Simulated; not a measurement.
A working input for GaO₂ (P1, 12 atoms in the cell) (DFT, PBEsol, plane waves, default PAW files made with PBE):

Input:
```yaml
# GaO2
crystal:
  lattice:
    - [0.000000, 3.767375, 4.710855]
    - [3.519815, 0.000000, 4.710855]
    - [3.519815, 3.767375, 0.000000]
  atoms:
    - { symbol: Ga, position: [0.032398, 0.453674, 0.061721] }
    - { symbol: Ga, position: [0.465601, 0.026413, 0.465776] }
    - { symbol: Ga, position: [0.198763, 0.809718, 0.196664] }
    - { symbol: Ga, position: [0.796928, 0.212482, 0.782266] }
    - { symbol: O, position: [0.386158, 0.381069, 0.117512] }
    - { symbol: O, position: [0.111081, 0.120646, 0.382246] }
    - { symbol: O, position: [0.863109, 0.856105, 0.136560] }
    - { symbol: O, position: [0.140575, 0.134419, 0.862324] }
    - { symbol: O, position: [0.129863, 0.625066, 0.615126] }
    - { symbol: O, position: [0.627635, 0.126938, 0.627733] }
    - { symbol: O, position: [0.625698, 0.628885, 0.625196] }
    - { symbol: O, position: [0.622191, 0.624585, 0.126875] }
basis:
  ecutwfc: 420.0
kpoints:
  mp_grid: { grid: [4, 4, 4], shift: [0.5, 0.5, 0.5] }
hamiltonian:
  xc: pbesol
  pseudopotentials: { kind: paw }
scf:
  occupations: { method: gaussian, width: 0.272 }
output:
  forces: true
  eigenvalues: true
  stress: true
```

The run converged in 9 iterations: free energy E − TS (on the zero of these files) -19451.8218 eV; Fermi level (on the code's own zero) 6.96 eV; pressure -8.09 GPa; largest force (vector length) 1.391 eV/Å. Each of these slips is then made, one at a time:

(1)
```diff
-  mp_grid: { grid: [4, 4, 4], shift: [0.5, 0.5, 0.5] }
+  mp_grid: { grid: [1, 1, 1], shift: [0.5, 0.5, 0.5] }
```

(2)
```diff
+  max_iter: 40
+  convergence: { dr2_threshold: 1.0e-22 eV }
```

Problem. How does each altered input end?

Solution. 
(1) A single k-point for a small cell without a clean gap. The run converged in 17 iterations without an error; against the sound input the free energy goes up by 29.5 meV/atom, the pressure goes from -8.09 to -7.03 GPa and the largest force goes from 1.391 to 1.448 eV/Å.

(2) A threshold far tighter than needed, beside a limit on iterations. The run converged in 31 iterations, and against the sound input the free energy hardly moves (within 1 meV/atom), the pressure stays at -8.09 GPa and the largest force stays at 1.391 eV/Å. It cost iterations: the sound input took 9.

The starting cell comes from a database of computed structures (which also holds hypothetical and non-ambient phases and stackings), without a prior relaxation at this level. Its atoms were displaced at random from the sites of space group no. 70. In the base run, with a pressure of about -8 GPa the cell is away from its equilibrium volume at this level. In the base run, forces exceed 1 eV/Å. The program's pressure includes its estimate of the finite-basis (Pulay) stress. The run gives no clean gap (levels at the Fermi energy touch, overlap or are partly filled at this smearing), which alone does not show that the compound is a metal. No starting moments were set, and magnetic states were not tried.

Left out of this page: 1 run of the series with a known weakness of the program; 3 runs of the series outside the window shown, repeating another row's setting, or not comparable.
